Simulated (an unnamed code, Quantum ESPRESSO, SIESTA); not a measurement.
## BaMg6Ni (Amm2, 8 atoms in the cell) computed with different codes at matched settings

Self-consistent single point.

```yaml
crystal:
  lattice:
    - [4.50699, 0.00000, 0.00000]
    - [0.00000, 3.13111, 7.40828]
    - [0.00000, -3.13111, 7.40828]
  atoms:
    - { symbol: Ba, position: [0.50000, 0.72056, 0.72056] }
    - { symbol: Mg, position: [0.00000, 0.79361, 0.30041] }
    - { symbol: Mg, position: [0.00000, 0.30041, 0.79361] }
    - { symbol: Mg, position: [0.00000, 0.30949, 0.30949] }
    - { symbol: Mg, position: [0.50000, 0.68283, 0.16515] }
    - { symbol: Mg, position: [0.50000, 0.16515, 0.68283] }
    - { symbol: Mg, position: [0.50000, 0.12952, 0.12952] }
    - { symbol: Ni, position: [0.00000, 0.89843, 0.89843] }
```

Shared settings, as the unnamed code writes them: kpoints.mp_grid.grid = 2 2 2; scf.occupations.method = gaussian; scf.occupations.width = 0.2 eV. Potentials and cutoffs stand in the table.

| code | model | pressure (GPa) | largest force (eV/Å) | cutoff |
|---|---|---|---|---|
| SIESTA | GGA PBEsol, numerical atomic orbitals DZP, PseudoDojo PBEsol standard norm-conserving potentials (rewritten from UPF to PSML) | 0.92 | – | grid 300 Ry |
| unnamed code | PBEsol, PAW files made with PBE | -1.13 | 0.184 | 420 eV |
| Quantum ESPRESSO | PBEsol, GBRV 1.5 ultrasoft (PBESOL) pseudopotentials | -1.13 | 0.183 | 50 Ry |

Size of the force on each atom (eV/Å): Sizes of forces hide their directions.

```csv
code,Ba1,Mg2,Mg3,Mg4,Mg5,Mg6,Mg7,Ni8
unnamed code,0.138,0.168,0.168,0.046,0.184,0.184,0.125,0.022
Quantum ESPRESSO,0.130,0.169,0.169,0.046,0.183,0.183,0.123,0.018
```

A dash marks a value that a program does not give, or that is left out as unsure.

On the unnamed code's run: spin polarisation is off.

The spread over the programs that give each value: pressure within 2.05 GPa; largest force within 0.001 eV/Å.

SIESTA uses small atom-centred bases, whose incompleteness enters pressures, forces and empty levels differently from a plane-wave cutoff. The unnamed code's pressure is given at a fixed set of plane waves, as the other plane-wave codes print theirs. In the pressure, SIESTA (by 2.05) lies more than 1 GPa from the median of the plane-wave programs.

On the base mesh (4 3 3) the same programs gave: the unnamed code pressure -1.16 GPa; Quantum ESPRESSO pressure -1.17 GPa; SIESTA pressure 0.86 GPa. The pressure hardly changes, but the 2 2 2 mesh is too coarse for the forces: on 4 3 3, no component of the unnamed code's force on Mg2 and Mg3 exceeds 0.036 eV/Å, against a force of 0.168 eV/Å on 2 2 2. The close agreement of the two plane-wave codes on forces therefore doesn't show that these are converged.

The starting cell comes from a database of computed structures (which also holds hypothetical and non-ambient phases and stackings), without a prior relaxation at this level.

Keys are those of the unnamed code.
